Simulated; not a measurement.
# BaZrS3 (Pnma): the defect V_S

These are PBE, PAW (plane waves to 420 eV) values and carry that method's errors. Cell: 80 sites, 2×1×2 repeats of a cell of 20 atoms; final energies on a 2×2×2 shifted mesh. Site at the start: the S(2) site. Charged cells carry a point-charge image correction with potential alignment at far atoms. Dielectric constants: PBE linear response of the host. Host gap at this level: 1.06 eV. Finite-size and sampling errors can reach tenths of an eV here. PBE underestimates the host's gap, which shifts levels and can delocalise carriers. Spin–orbit coupling is left out, a small effect for band edges of S 3p and Zr 4d character. Each state is the lowest found from its start.

Charges with a result: +2, +1, 0, −1. Others weren't obtained, and one of them could lie lower, also by skipping a charge.

```json
[
 {"charge": "+2", "moment (μB)": "not spin-polarised", "largest move off a lattice site (Å)": "0.28", "image correction with alignment (eV)": "-0.13"},
 {"charge": "+1*", "moment (μB)": "quenched", "largest move off a lattice site (Å)": "0.28", "image correction with alignment (eV)": "–"},
 {"charge": "0*", "moment (μB)": "not spin-polarised", "largest move off a lattice site (Å)": "0.29", "image correction with alignment (eV)": "–"},
 {"charge": "−1*", "moment (μB)": "0.9", "largest move off a lattice site (Å)": "0.28", "image correction with alignment (eV)": "–"}
]
```

* At this level the carrier isn't localised at the defect: at charge +1 electrons occupy the conduction band; at charge 0 electrons occupy the conduction band; at charge −1 electrons occupy the conduction band. Such a state is shallow or no state of the defect, and this cell gives it no level.

Starting moments that weren't kept: charge +1 began with 1 μB and ended with 0.0.

Flagged in the runs: a doubtful potential alignment, a host whose relaxation on this sampling wasn't shown to rest, a strain field that reaches the edge of the cell.

All states together cost around 4 core-hours (rough).
